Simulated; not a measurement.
Starting geometry of a relaxation of a model of amorphous In$_{24}$O$_{39}$La$_{2}$, as a machine-learned potential (CHGNet) left it. It is a model cell: composition and starting density were chosen by hand, and all elements were melted together.

```
In24La2O39
1.0
    9.77068     0.00000     0.00000
    0.00000     9.77068     0.00000
    0.00000     0.00000     9.77068
In O La
24 39 2
Cartesian
  4.37781   6.19510   8.33385
  8.25391   1.55882   8.54281
  1.52283   0.49143   3.99918
  2.99270   1.65397   0.78591
  1.43350   1.32490   7.41761
  3.52640   5.01265   1.92297
  8.95534   7.43708   8.96252
  0.56664   6.87859   2.94250
  8.17444   2.02840   4.84994
  2.32043   8.21552   0.42434
  7.75949   5.07460   3.69076
  1.27408   4.14135   4.68307
  6.09022   3.04497   0.77591
  6.59935   6.53982   1.28747
  1.34217   4.44458   8.87686
  4.79516   6.30116   4.81894
  9.39963   3.19271   1.50908
  5.92251   9.16289   9.08670
  7.86890   8.48412   5.51639
  4.99141   9.72752   2.83508
  1.62242   7.42738   6.52475
  4.50635   2.85780   4.40258
  4.67131   2.92996   7.74641
  4.39684   9.32783   6.14625
  6.74321   6.74067   8.96525
  6.20497   8.77536   1.46445
  1.99211   0.34788   9.19709
  3.79497   7.23985   6.49535
  6.97368   6.46813   5.24259
  9.02728   3.94636   5.48545
  7.76935   1.79088   0.98397
  2.15959   9.54811   6.09024
  6.31324   9.09163   6.97748
  7.48510   4.45338   1.55875
  9.29088   7.68936   6.89427
  8.16269   6.99121   2.67681
  4.49061   8.40028   4.26830
  0.05720   8.76062   4.00056
  2.06332   3.55571   1.10617
  6.59506   3.43334   4.50132
  4.23277   7.99627   9.38120
  2.79942   0.05271   2.21818
  0.26451   8.01812   0.92394
  0.17831   2.63012   9.22569
  4.70378   1.64586   6.08577
  2.42310   6.74311   1.94853
  3.45697   4.66857   4.13569
  7.11673   0.21216   4.14382
  8.05820   9.36356   9.24798
  9.18872   1.19586   6.62407
  9.57157   1.72548   3.16795
  2.28684   2.31096   4.62308
  2.11892   6.41705   8.51645
  1.24840   6.22593   4.90236
  4.76113   2.09228   2.36650
  4.83692   1.47520   9.41008
  0.11812   4.70520   2.91027
  6.80228   3.06858   8.30091
  4.59713   4.52637   0.07203
  5.12026   4.85075   6.86537
  9.23282   5.35659   8.77019
  5.34598   5.80874   2.76641
  2.50394   3.14534   7.63531
  8.44137   9.52376   2.04895
  7.58226   5.01246   7.11913
```

All values below come from PBE, scalar-relativistic without spin-orbit coupling (plane waves to 420 eV, PAW). Sampling: the zone centre alone; Fermi-Dirac width 0.02 eV; no spin polarisation. The cell may change its volume and shape.

Cut-offs for bonds: In-In 3.12 Å, In-O 2.58 Å, In-La 3.54 Å, O-O 1.58 Å, O-La 3.00 Å, La-La 3.96 Å. Two cations that share two anions don't count as bonded, nor two that share one unless they lie closer than In-In 3.04 Å, In-La 3.45 Å, La-La 3.85 Å.

What does the relaxation do?

The energy falls by 21 meV/atom in 18 steps, and the largest force component goes from 0.32 to 0.018 eV/Å. The calculation finished and met its thresholds. The volume changes by +3.0 %, to 961.2 Å³ (the energy change holds a step of up to some meV/atom where a fresh plane-wave basis is taken at the new cell). Stress components of up to 0.1 GPa stay. Mean coordination at one set of cut-offs (metal atoms count anions alone where O, N, F or Cl are present): In 5.33 to 5.12, O 3.64 to 3.54, La 7.00 to 7.50.

How do the atoms move (Å, apart from the cell's own change and a common shift)?


```csv
atom,dx,dy,dz
In4,-0.42,0.07,-0.54
O59,0.45,0.41,0.32
O38,0.37,-0.02,-0.54
O39,0.54,0.22,-0.30
O57,0.54,-0.03,-0.35
O52,-0.41,-0.08,0.39
O44,0.19,-0.05,0.50
O50,0.05,0.45,0.27
O48,0.42,0.01,0.32
In20,-0.34,-0.01,-0.38
In19,-0.37,-0.04,0.35
O40,0.08,0.04,0.49
In5,0.10,0.06,-0.45
O27,-0.13,-0.15,-0.40
O42,-0.13,0.36,-0.24
O55,0.35,-0.05,0.23
O30,0.03,0.24,-0.29
O34,-0.08,-0.14,0.34
In2,0.25,0.00,0.28
O63,0.01,-0.18,0.31
O33,-0.32,0.03,0.10
O29,-0.23,0.04,0.23
In22,0.32,0.02,0.04
In11,-0.19,0.14,0.20
In10,-0.10,-0.09,-0.27
In8,0.12,-0.07,-0.26
O60,-0.08,-0.15,0.24
O46,0.22,0.18,-0.05
O32,-0.09,-0.13,-0.23
La64,-0.14,-0.12,0.20
La65,-0.12,-0.23,0.05
In17,-0.17,0.03,0.19
O45,-0.25,0.00,-0.01
O62,0.13,0.02,0.22
In3,0.02,0.09,-0.23
O37,0.05,0.23,-0.08
In16,-0.16,0.16,-0.10
O43,0.00,-0.15,-0.19
In9,0.19,0.06,0.13
In24,-0.21,-0.02,-0.07
O58,0.01,-0.15,0.15
In14,-0.06,-0.20,-0.03
In23,0.04,-0.19,0.04
In21,-0.12,-0.03,-0.14
O61,-0.01,-0.12,-0.14
O54,0.09,0.03,-0.15
In12,0.04,0.05,-0.16
O56,-0.10,-0.02,0.13
O53,-0.03,-0.02,-0.16
In13,-0.03,-0.12,0.10
O47,0.05,-0.13,-0.06
In6,0.13,0.06,0.05
O26,-0.11,-0.10,0.02
O28,-0.07,-0.05,-0.11
In7,-0.09,-0.05,-0.08
O41,-0.06,0.00,-0.11
O25,0.09,0.06,0.04
O51,-0.07,0.02,0.09
In15,-0.02,0.02,0.11
O36,0.01,-0.11,0.01
O31,0.04,-0.06,0.07
In18,-0.01,-0.09,0.05
O35,-0.03,0.09,-0.02
In1,-0.09,-0.02,-0.03
O49,-0.09,-0.01,-0.03
```
